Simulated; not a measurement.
Start from CaCl2 (space group Pnnm, No. 58; a = 6.1968 Å, b = 6.4202 Å, c = 4.1255 Å).

All numbers come from plane-wave PAW DFT at the PBEsol level (unnamed code 420 eV), no SOC.

Now apply this change: every lattice vector is stretched by 1.90 %; the atoms relax in the strained cell.

Task: How does this affect the largest internal atomic displacement?

Result: The largest internal atomic displacement amounts to 0.214 Å.

Task: What does the calculation give for the energy relative to the base after the change?

Result: The energy increases by 6.6 meV/atom.

No phonon test of stability was made.
